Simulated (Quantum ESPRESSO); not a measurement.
Output of a Quantum ESPRESSO run (abridged):

```
     file Al.pbe-n-kjpaw_psl.1.0.0.UPF: wavefunction(s)  3S 3P renormalized
     file Ni.pbe-n-kjpaw_psl.1.0.0.UPF: wavefunction(s)  4S 3D renormalized
     file Mo.pbe-spn-kjpaw_psl.1.0.0.UPF: wavefunction(s)  4S 4D renormalized
     G-vector sticks info
     --------------------
     sticks:   dense  smooth     PW     G-vecs:    dense   smooth      PW
     Sum        2313    1549    437               167685    91341   13891

     bravais-lattice index     =            8
     lattice parameter (alat)  =       9.3849  a.u.
     unit-cell volume          =    1656.4476 (a.u.)^3
     number of atoms/cell      =           16
     number of atomic types    =            3
     number of electrons       =       187.00
     number of Kohn-Sham states=          113
     kinetic-energy cutoff     =      55.0000  Ry
     charge density cutoff     =     330.0000  Ry
     scf convergence threshold =      1.0E-11
     mixing beta               =       0.7000
     number of iterations used =            8  plain     mixing
     Exchange-correlation= PBESOL
                           (   1   4  10   8   0   0   0)

     crystal axes: (cart. coord. in units of alat)
               a(1) = (   1.000000   0.000000   0.000000 )
               a(2) = (   0.000000   1.000064   0.000000 )
               a(3) = (   0.000000   0.000000   2.003836 )

     reciprocal axes: (cart. coord. in units 2 pi/alat)
               b(1) = (  1.000000  0.000000  0.000000 )
               b(2) = (  0.000000  0.999936  0.000000 )
               b(3) = (  0.000000  0.000000  0.499043 )

     ./Al.pbe-n-kjpaw_psl.1.0.0.UPF
     Pseudo is Projector augmented-wave + core cor, Zval =  3.0
     Shape of augmentation charge: PSQ
     Using radial grid of 1135 points,  6 beta functions with:
     Q(r) pseudized with 0 coefficients

     ./Ni.pbe-n-kjpaw_psl.1.0.0.UPF
     Pseudo is Projector augmented-wave + core cor, Zval = 10.0
   [... lines left out ...]
         9        Mo     tau(   9) = (   0.7524800   0.5000322   0.0000000  )
        10        Mo     tau(  10) = (   0.2475200   0.5000322   0.0000000  )
        11        Mo     tau(  11) = (   0.7498800   0.5000322   1.0019179  )
        12        Mo     tau(  12) = (   0.2501200   0.5000322   1.0019179  )
        13        Mo     tau(  13) = (   0.0000000   0.7498583   0.5050468  )
        14        Mo     tau(  14) = (   0.0000000   0.2502061   1.4987891  )
        15        Mo     tau(  15) = (   0.0000000   0.2502061   0.5050468  )
        16        Mo     tau(  16) = (   0.0000000   0.7498583   1.4987891  )

     number of k points=    18  Methfessel-Paxton smearing, width (Ry)=  0.0073
                       cart. coord. in units 2pi/alat
        k(    1) = (   0.0000000   0.0000000   0.0000000), wk =   0.0625000
        k(    2) = (   0.0000000   0.0000000  -0.2495214), wk =   0.0625000
        k(    3) = (   0.0000000   0.2499839   0.0000000), wk =   0.1250000
   [... 15 lines left out ...]

     Dense  grid:   167685 G-vectors     FFT dimensions: (  60,  60, 120)

     Smooth grid:    91341 G-vectors     FFT dimensions: (  45,  45,  90)

     Initial potential from superposition of free atoms

     starting charge     186.9827, renormalised to     187.0000
     Self-consistent Calculation

     iteration #  1     ecut=    55.00 Ry     beta= 0.70
     Davidson diagonalization with overlap
     ethr =  1.00E-02,  avg # of iterations =  2.0

     Threshold (ethr) on eigenvalues was too large:
     Diagonalizing with lowered threshold

     Davidson diagonalization with overlap
     ethr =  2.66E-04,  avg # of iterations =  5.6

     total energy              =   -4614.17716977 Ry
     estimated scf accuracy    <       0.59650155 Ry

     iteration #  2     ecut=    55.00 Ry     beta= 0.70
     Davidson diagonalization with overlap
     c_bands:  2 eigenvalues not converged
     ethr =  3.19E-04,  avg # of iterations =  9.8

     total energy              =   -4612.39200463 Ry
     estimated scf accuracy    <      49.59836334 Ry

     iteration #  3     ecut=    55.00 Ry     beta= 0.70
     Davidson diagonalization with overlap
     ethr =  3.19E-04,  avg # of iterations =  8.2

     total energy              =   -4613.81058969 Ry
     estimated scf accuracy    <       5.70498436 Ry

   [... 18 blocks of this kind left out ...]

     iteration # 22     ecut=    55.00 Ry     beta= 0.70
     Davidson diagonalization with overlap
     ethr =  3.26E-13,  avg # of iterations =  2.2

     total energy              =   -4614.39518984 Ry
     estimated scf accuracy    <          1.1E-10 Ry

     iteration # 23     ecut=    55.00 Ry     beta= 0.70
     Davidson diagonalization with overlap
     ethr =  1.00E-13,  avg # of iterations =  2.2
     End of self-consistent calculation

          k = 0.0000 0.0000 0.0000 ( 11405 PWs)   bands (ev):

   -42.8820 -42.8299 -42.8187 -42.7836 -42.7753 -42.6527 -42.6297 -42.5339
   -42.4988 -42.4987 -42.4896 -42.4845 -18.0357 -17.9989 -17.9817 -17.9751
   -17.8316 -17.1017 -17.0874 -17.0747 -17.0658 -17.0630 -17.0150 -16.8976
   -16.8482 -16.8425 -16.7294 -16.7257 -16.6680 -16.6599 -16.6549 -16.6455
   -16.6409 -16.6390 -16.6033 -16.5973 -16.5819 -16.5741 -16.5364 -16.5349
   -16.5298 -16.5264 -16.5204 -15.9383 -15.8993 -15.8977 -15.8889 -15.8837
     9.7969  11.0925  11.4868  12.6594  13.0383  13.0979  13.6723  13.6743
    13.6945  13.7827  13.8187  14.2259  14.2577  14.2730  14.3455  14.3859
    14.5008  14.5747  14.6576  14.7883  14.8420  15.3018  15.3961  15.5964
    15.6503  15.7050  15.9130  15.9932  16.0728  16.0931  16.1718  16.2173
    16.2790  16.2928  16.4351  16.6005  16.7098  16.8764  16.8837  16.8978
    16.9690  17.0725  17.3172  17.3860  17.4604  18.7228  18.7340  19.2867
    19.4927  19.5568  19.5592  19.5712  19.7912  19.8101  20.4132  20.4791
    20.5806  20.5909  20.8573  20.8626  20.8880  20.9518  20.9686  21.0182
    21.0755

          k = 0.0000 0.0000-0.2495 ( 11396 PWs)   bands (ev):

   -42.8749 -42.8451 -42.8048 -42.7873 -42.7507 -42.7288 -42.5397 -42.5339
   -42.5300 -42.4988 -42.4987 -42.4845 -18.0327 -18.0007 -17.9562 -17.9453
   -17.6414 -17.6160 -17.1003 -17.0696 -17.0669 -17.0662 -17.0251 -17.0027
   -16.7209 -16.7185 -16.7077 -16.7053 -16.7042 -16.7004 -16.6567 -16.6381
   -16.5829 -16.5714 -16.5701 -16.5684 -16.5579 -16.5516 -16.5506 -16.5473
   -16.5412 -16.5402 -16.2268 -16.1926 -15.9383 -15.8985 -15.8984 -15.8837
    10.0928  10.4372  11.6738  12.5297  13.4104  13.4983  13.5616  13.6907
    13.8009  13.8275  13.9225  13.9398  14.4961  14.5317  14.5376  14.6079
    14.6495  14.7175  14.7296  14.8854  14.9888  15.0298  15.0584  15.0606
    15.3667  15.4114  15.5317  15.6434  15.7019  15.8283  15.9153  15.9779
    16.0413  16.3415  16.3713  16.3871  16.9920  17.1293  17.2258  17.2474
    17.2973  17.3084  17.3296  17.3808  17.4996  18.9321  19.2130  19.3772
   [... lines left out ...]
     the Fermi energy is    17.9918 ev
!    total energy              =   -4614.39518984 Ry
   [... lines left out ...]
     atom    4 type  2   force =     0.00000000    0.00000000    0.00000000
     atom    5 type  3   force =     0.00000000    0.00000000    0.00172573
     atom    6 type  3   force =     0.00000000    0.00000000   -0.00172573
     atom    7 type  3   force =     0.00000000    0.00000000    0.00122781
     atom    8 type  3   force =     0.00000000    0.00000000   -0.00122781
     atom    9 type  3   force =    -0.00095510    0.00000000    0.00000000
     atom   10 type  3   force =     0.00095510    0.00000000    0.00000000
     atom   11 type  3   force =    -0.00059306    0.00000000    0.00000000
     atom   12 type  3   force =     0.00059306    0.00000000    0.00000000
     atom   13 type  3   force =     0.00000000    0.00110598    0.00517048
     atom   14 type  3   force =     0.00000000   -0.00110598   -0.00517048
     atom   15 type  3   force =     0.00000000   -0.00110598    0.00517048
     atom   16 type  3   force =     0.00000000    0.00110598   -0.00517048

     Total force =     0.011115     Total SCF correction =     0.000008

          total   stress  (Ry/bohr**3)                   (kbar)     P=      -96.75
  -0.00064991   0.00000000   0.00000000          -95.61        0.00        0.00
   0.00000000  -0.00066485   0.00000000            0.00      -97.80        0.00
   0.00000000   0.00000000  -0.00065833            0.00        0.00      -96.84

   JOB DONE.
```

Problem. What input produced this log?

Solution. Other spellings and defaults could give the same log, and not every line can be read from it. The input that was run (DFT, PBEsol, plane waves, PSlibrary PAW (PBE) pseudopotentials):

```fortran
&control
   calculation = 'scf',
   prefix = 'scf',
   outdir = './work',
   pseudo_dir = './',
   tprnfor = .true.,
   tstress = .true.,
/
&system
   ibrav = 8,
   A = 4.9662700000,
   B = 4.9665900000,
   C = 9.9515900000,
   nat = 16,
   ntyp = 3,
   ecutwfc = 55,
   ecutrho = 330,
   occupations = 'smearing',
   smearing = 'methfessel-paxton',
   degauss = 0.0073499,
   input_dft = 'pbesol',
/
&electrons
   conv_thr = 1.0e-11,
   mixing_beta = 0.7,
/
ATOMIC_SPECIES
Al    26.9815  Al.pbe-n-kjpaw_psl.1.0.0.UPF
Ni    58.6934  Ni.pbe-n-kjpaw_psl.1.0.0.UPF
Mo    95.9500  Mo.pbe-spn-kjpaw_psl.1.0.0.UPF
ATOMIC_POSITIONS bohr
Al    4.6924450805    4.6927474367    4.7116000221
Al    4.6924450805    4.6927474367   14.0941795824
Al    0.0000000000    0.0000000000    0.0000000000
Ni    0.0000000000    0.0000000000    9.4028898023
Mo    4.6924450805    0.0000000000    7.0813163101
Mo    4.6924450805    0.0000000000   11.7244632945
Mo    4.6924450805    0.0000000000   16.4648361594
Mo    4.6924450805    0.0000000000    2.3409434452
Mo    7.0619421483    4.6927474367    0.0000000000
Mo    2.3229480126    4.6927474367    0.0000000000
Mo    7.0375414339    4.6927474367    9.4028898023
Mo    2.3473487271    4.6927474367    9.4028898023
Mo    0.0000000000    7.0373379109    4.7398086915
Mo    0.0000000000    2.3481569624   14.0659709130
Mo    0.0000000000    2.3481569624    4.7398086915
Mo    0.0000000000    7.0373379109   14.0659709130
K_POINTS automatic
4 4 2  0 0 0
```

The starting cell comes from a database of computed structures (which also holds hypothetical and non-ambient phases and stackings), without a prior relaxation at this level. Spin polarisation is off. With a pressure of about -10 GPa the cell is away from its equilibrium volume at this level.
